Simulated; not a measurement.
```
AlN
1.0
    0.00000     2.12733     2.40062
    2.12733     0.00000     2.40062
    2.12733     2.12733     0.00000
Al N
1 1
Direct
  0.00000   0.00000   0.00000
  0.25000   0.25000   0.25000
```

The cell is zincblende AlN stretched along [001], not the stable wurtzite phase. All values below come from PBE with spin-orbit coupling, rigid bands (plane waves, PAW). Condition of this run: uniaxial stress along [001] of -22.5 GPa (compression positive) (the target of the relaxation). How the cell was made: cell and atoms relaxed with PBEsol, then loaded as said.

### Question
Predict the hole conductivity mass (n e² τ/σ) at 300 K, by direction if it differs.

### Answer
0.77 (x), 0.77 (y), 2.7 (z) mₑ.

### Question
Predict the electron conductivity mass (n e² τ/σ) at 300 K, by direction if it differs.

### Answer
0.39 mₑ.

### Question
And the band gap?

### Answer
2.89 eV at this level; it belongs to this stretched zincblende cell, not to wurtzite AlN, and semilocal functionals usually give too small gaps.

Rigid bands, one relaxation time for all states, no polarons. Geometry: cell and atoms relaxed with PBEsol.
